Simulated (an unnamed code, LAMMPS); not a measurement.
**Pair distribution: Amorphous carbon, 512 atoms, cooled at 50 K/ps under 0 GPa**

Cell 17.02 × 17.02 × 17.02 Å, C512, 512 atoms. Prepared with LCBOP (C.lcbop) (LAMMPS): heated to 4700 K at 1.8 g/cm3, cooled to 500 K at 50 K/ps under 0 GPa, released and minimised. 

Method: PBE, support functions at accuracy medium on the grid of 420 eV (PAW; the unnamed code).

The relaxation was stopped after a set number of steps, with force components up to 1.709 eV/Å left.

```tsv
r (Å)	g(r)
1.050	0.000
1.150	0.000
1.250	0.057
1.350	2.51
1.450	7.01
1.550	1.37
1.650	0.088
1.750	0.020
1.850	0.000
1.950	0.008
2.050	0.014
2.150	0.091
2.250	0.479
2.350	1.51
2.450	2.29
2.550	2.02
2.650	1.17
2.750	0.684
2.850	0.674
2.950	0.705
3.050	0.791
3.150	0.877
3.250	0.836
3.350	0.786
3.450	0.993
3.550	1.05
3.650	1.25
3.750	1.31
3.850	1.09
3.950	0.853
4.050	0.815
4.150	0.914
4.250	0.949
4.350	0.904
4.450	0.946
4.550	1.05
4.650	1.09
4.750	1.14
4.850	1.05
4.950	1.05
5.050	1.04
5.150	0.942
5.250	0.975
5.350	0.891
5.450	1.05
5.550	1.02
5.650	1.03
5.750	0.960
5.850	1.05
5.950	1.03
6.050	1.04
6.150	0.996
6.250	1.01
6.350	0.939
6.450	0.969
6.550	0.951
6.650	1.01
6.750	0.974
6.850	1.02
6.950	0.999
```

What do the first shell and the bonding look like?


- coordination (neighbours within 1.674 Å): 4.5 % 2-fold, 91.8 % 3-fold, 3.7 % 4-fold
- C-C bonds, mean ± spread: 1.447 ± 0.058 Å
- bond angles, mean ± spread: 118.7° ± 12.1°
